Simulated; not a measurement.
Given:

```
CELL_PARAMETERS angstrom
      5.24355     0.00000     0.00000
      0.00000     5.84821     0.00000
      0.00000     0.00000     2.84081
ATOMIC_POSITIONS crystal
  Fe 0.00000 0.00000 0.00000
  Fe 0.50000 0.50000 0.50000
  As 0.17969 0.36070 0.00000
  As 0.82031 0.63930 0.00000
  As 0.67969 0.13930 0.50000
  As 0.32031 0.86070 0.50000
```

No spin polarisation.

Computed with PBEsol (PAW, without spin-orbit coupling). Γ-centred 6×6×12 mesh, Fermi–Dirac width 0.05 eV.

Problem. What pressure (mean of the normal stresses, compression positive) does the calculation give?

Solution. 1.75 GPa.

Problem. Estimate the smallest direct gap.

Solution. 0.51 eV.

Problem. Estimate the band gap.

Solution. 0.22 eV.

The cells carry an imposed strain or load. Whether these cells are dynamically stable was not tested. The final runs are not spin-polarised. The cell was made from FeAs₂ (space group Pnnm, No. 58; non-magnetic) by this change: uniaxial strain ε_yy = −0.98 %. A zero or small gap of FeAs2 can be the functional's error rather than a property of the material.
